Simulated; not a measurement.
**Amorphous silicon (Si₁₄₄)**

It comes from a first-principles melt-quench run, relaxed afterwards. The hot cell started wider than the set density and was brought back towards it in steps. It is a model cell: composition and starting density were chosen by hand, and all elements were melted together. No dispersion term was used. Cycles of charging and discharging annealed it further.

The numbers are results of PBE, scalar-relativistic without spin-orbit coupling (plane waves to 420 eV, PAW), not measurements. Geometry, pressure, stress and energy are those of the PBE run. Its sampling: a 2×2×2 Γ-centred mesh; Fermi-Dirac width 0.05 eV; no spin polarisation. The levels at the Fermi energy are partly filled. A closed spacing in one fast-quenched cell at PBE doesn't show the material to be a metal.

```json
{
  "number_of_atoms_in_the_cell": "144",
  "Density (volume relaxed, without dispersion)": "2.30 g/cm^3",
  "volume_per_atom": "20.30 Å^3",
  "Pressure on a 2×2×2 Γ-centred mesh": "0.25 GPa",
  "Largest force and stress component on that mesh (the relaxation ran on the zone centre alone)": "0.23 eV/Å and 1.0 GPa",
  "Energy relative to silicon (lowest mix at this level among the phases computed, not always the ambient ones)": "0.241 eV/atom",
  "Gap on a 2×2×2 Γ-centred mesh (PBE)": "within the smearing (under twice its width)"
}
```

Bonds are counted up to Si-Si 2.72 Å.

```json
{
  "Mean coordination of Si": "4.10 (130 with 4, 14 with 5)",
  "Mean Si-Si bond": "2.391 Å (spread 0.062 Å, 295 counted)",
  "Bond angle at Si": "mean 108.0°, spread 15.9°"
}
```

Its density started from a set value of 2.33 g/cm³. The simulated quench (nominally 110 K/ps over its main leg) is rapid and tends to freeze in more defects than a deposited or slowly cooled glass has. Values belong to this one cell and scatter from quench to quench. The volume was free in the relaxation, at fixed shape. Stress components on the final sampling reach 1.0 GPa. On a 2×2×2 Γ-centred mesh force components of up to 0.23 eV/Å stay, since the relaxation ran on the zone centre alone. Cycles of charging lowered its energy after that relaxation.
